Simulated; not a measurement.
Consider NbH2 in the CdI2 type structure (space group P-3m1, No. 164; a = 3.006 Å, c = 3.299 Å; relaxed with 0.1 eV smearing). Axes: x lies along a and z along c of the hexagonal cell.

Level of theory: PBE-D3(BJ) (plane waves to 420 eV, PAW, no spin-orbit coupling).

Perturbation: the cell is compressed by 1.23 % along x with no lateral relaxation; the atoms relax in the strained cell.

Q: Predict the stress tensor and what it implies for the stiffness.

A: Stress of the strained cell less that of the base (GPa, compression positive):
```
    2.0     0.0     0.0
    0.0     2.0     0.1
    0.0     0.1     0.7
```

With tension positive, σ_ii/ε with ε = -0.0123 gives secant stiffness values (nonlinear terms included at this strain): C11 ≈ 170 GPa, C12 ≈ 160 GPa and C13 ≈ 59 GPa.

No symmetry-breaking start was tried, so stability is untested. NbH2 in this structure type is a model phase that may not exist.

The program is an electronic-structure code.
